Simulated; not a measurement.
cubic perovskite BaZrO3, (001) cell, strained to SrHfO3 (untilted and non-polar, as the cell's symmetry holds it, where a distortion can lie lower; held in plane at the lattice of SrHfO3): strain -1.82 and -1.82 % in plane, +1.05 % along the normal after relaxing.

```yaml
crystal:
  lattice:
    - [4.15038, 0.00000, 0.00000]
    - [0.00000, 4.15038, 0.00000]
    - [0.00000, 0.00000, 4.27165]
  atoms:
    - { symbol: Ba, position: [0.00000, 0.00000, 0.00000] }
    - { symbol: O, position: [0.50000, 0.50000, 0.00000] }
    - { symbol: Zr, position: [0.50000, 0.50000, 0.50000] }
    - { symbol: O, position: [0.50000, 0.00000, 0.50000] }
    - { symbol: O, position: [0.00000, 0.50000, 0.50000] }
```

Methods: PBE (plane waves to 420 eV, PAW); r2SCAN (plane waves to 500 eV, PAW); PBE with spin-orbit coupling (plane waves to 420 eV, PAW); HSE06 (plane waves to 420 eV, PAW). Geometries and values that name no level are of the first. Values not marked SOC have no spin–orbit coupling; PBE gaps are too small against experiment. Its k-point mesh 8×8×7, Fermi–Dirac width 0.01 eV. HSE06 ran on meshes of its own (5×5×5); its edges and gaps are taken over the mesh and over extra points off it, mostly where PBE has its edges.

All levels ran on one geometry.

| level | mesh | gap (eV) | valence edge over the mean potential (eV) | conduction edge (eV) |
|---|---|---|---|---|
| PBE | 8×8×7 | 3.17 | 4.74 | 7.91 |
| r2SCAN | 8×8×7 | 3.69 | 4.43 | 8.12 |
| HSE06 | 5×5×5 | (withheld) | (withheld) | (withheld) |
| PBE+SOC | 8×8×7 | 3.15 | 4.74 | 7.88 |

Q: Complete the blanks.

A: 
- HSE06, gap (eV): 4.65
- HSE06, valence edge over the mean potential (eV): 3.70
- HSE06, conduction edge (eV): 8.35
